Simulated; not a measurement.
# CuI, pressure series

The parent structure is CuI in the zinc blende structure (space group F-43m, No. 216; a = 6.021 Å).

Cell and atoms are relaxed at each pressure.

Calculations: r2SCAN (PAW, without spin-orbit coupling), earlier PAW set.

Notes on the quantities. hole mass: degenerate bands, along [100]; enthalpy: H = E + PV relative to the base's energy.

| variant | band gap | hole mass | enthalpy |
|---|---|---|---|
| base | 1.67 eV | 0.29, 0.71, 0.71 mₑ (at Γ) | – |
| pressure −2 GPa | 1.52 eV | 0.30, 0.79, 0.79 mₑ (at Γ) | -0.35 eV/atom |
| pressure −1 GPa | 1.60 eV | 0.29, 0.75, 0.75 mₑ (at Γ) | -0.17 eV/atom |
| pressure 3 GPa | 1.85 eV | 0.28, 0.62, 0.62 mₑ (at Γ) | +0.50 eV/atom |
| pressure 7 GPa | 2.06 eV | 0.27, 0.55, 0.55 mₑ (at Γ) | +1.12 eV/atom |
| pressure 15 GPa | 2.38 eV | 0.26, 0.46, 0.46 mₑ (at Γ) | +2.28 eV/atom |
| pressure 30 GPa | 2.16 eV | 0.25, 0.37, 0.37 mₑ (at Γ) | +4.24 eV/atom |
| pressure 50 GPa | 1.86 eV | 0.25, 0.30, 0.30 mₑ (at Γ) | +6.62 eV/atom |
| pressure 75 GPa | 1.55 eV | 0.25 mₑ for all three bands (at Γ) | +9.33 eV/atom |
| pressure 100 GPa | 1.30 eV | 0.21, 0.21, 0.25 mₑ (at Γ) | +11.85 eV/atom |

With I present, leaving out spin-orbit coupling can change the band edges. Load acts through the strain it causes; cell and atoms are relaxed under it. Effective masses come from finite differences of ±0.01 Å⁻¹. Whether these cells are dynamically stable was not tested. Tetrahedral semiconductors of this kind turn to denser phases somewhere between about 1 and 50 GPa; those were not computed, so compressed cells here can lie past the real transition. The final runs are not spin-polarised.
